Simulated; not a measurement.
**rock-salt MgO (1 1 1) on alpha quartz (0 0 1) (film strained to the substrate, started from cuts of the bulks and a machine-learned relaxation; metallic when run without spin polarisation; slabs Si9O18 and Mg15O12, which can lie off the formulas)**

A periodic stack without vacuum, rock-salt MgO (1 1 1) on alpha quartz (0 0 1) (film strained to the substrate, started from cuts of the bulks and a machine-learned relaxation; metallic when run without spin polarisation; slabs Si9O18 and Mg15O12, which can lie off the formulas): substrate slab Si9O18, film Mg15O12, surface cells [[1, 0], [0, 1]] and [[-1, 2], [-1, -1]], film strained by -3.6 and -3.6 %, outermost planes O/O and Mg/Mg as cut, which need not be the usual terminations and can put a slab off its formula.

The start was prepared with a machine-learned potential, and the result is one local minimum, with the in-plane cell held and forces under 0.04 eV/Å; the film can end far from its bulk form.

Method: PBE (plane waves to 420 eV, PAW). Relaxed without spin polarisation; scalar-relativistic, without spin–orbit coupling; PBE gaps are too small against experiment. Its k-point mesh 5×5×1, Fermi–Dirac width 0.05 eV.

The interface area is 21.8 Å², the period is 29.32 Å and the heights between the nearest atoms of the two slabs at the two interfaces comes out as 1.02 and 1.01 Å. The Mg–O contacts across the interfaces within 1.22 times the sum of covalent radii is 6, mean 2.04 Å and the Mg–Si contacts across the interfaces within 1.22 times the sum of covalent radii is 5, mean 2.76 Å. A spin-polarised run at this geometry keeps a moment of about 2 μB per cell, lies 0.25 eV per cell lower and has a gap of 0.18 eV on the mesh, so the metallic state without spin is not the ground state. In the run without spin, the slope of the mean potential energy in the substrate comes out as +2.3 MV/cm × e.

```xyz
54
Lattice="5.0191 0.0031 -0.1454 -2.5083 4.3450 0.2185 -2.3265 1.3707 29.4656" Properties=species:S:1:pos:R:3 pbc="T T T"
Si    -1.5818     3.0820     1.4941
Si     1.0549     2.9868     5.2329
Si    -0.2959     5.2596     3.4953
O     -0.3780     2.4986     0.4304
O      0.5855     4.3709     4.5282
O      3.2096     1.8803     2.4408
O      2.5137     3.2485     5.9031
O      1.1406     1.8066     4.1133
O     -1.0939     4.3307     2.4330
Si    -1.4064     2.7537     7.1439
Si     1.2070     2.8272    10.7512
Si    -0.2692     4.9642     9.0225
O      0.0134     2.5221     6.3899
O      0.7031     4.2301    10.1016
O      3.1557     1.3495     7.6722
O      2.6577     3.0806    11.4400
O      1.3123     1.7085     9.5735
O     -1.2521     3.8855     8.3038
Si    -1.2512     2.5467    12.6522
Si     1.3074     2.5203    16.3581
Si    -0.0265     4.6841    14.5392
O      0.1585     2.3027    11.8793
O      1.0668     3.8746    15.4422
O      3.2966     1.1432    13.1658
O      2.7079     2.7461    17.3078
O      1.6093     1.3435    15.2498
O     -1.0629     3.6470    13.8349
Mg     2.0461     1.2580    18.5771
Mg    -2.9851     4.1246    18.7535
Mg    -0.5179     2.7130    18.4174
Mg     0.4473     4.0481    21.1145
Mg    -2.0534     2.6159    21.1526
Mg     0.4426     1.1750    21.0233
Mg     1.3599     2.5290    23.5302
Mg    -1.1495     1.0758    23.5573
Mg    -1.1463     3.9778    23.6527
Mg     2.2733     1.0085    25.9427
Mg    -2.7325     3.8874    26.1778
Mg    -0.2508     2.4306    26.0696
Mg     0.6760     3.8100    28.4216
Mg    -1.8301     2.3978    28.8056
Mg     0.6556     0.9107    28.5184
O      1.2520     2.6530    19.8506
O     -1.2462     1.2190    19.8019
O     -1.2737     4.0983    19.9194
O      2.1640     1.1181    22.2128
O     -2.8594     4.0227    22.4607
O     -0.3537     2.5700    22.3418
O      0.5607     3.9278    24.8534
O     -1.9491     2.4871    24.8647
O      0.5657     1.0392    24.7447
O      1.4999     2.3798    27.2787
O     -1.0363     0.9513    27.2403
O     -1.0549     3.8634    27.3877
```
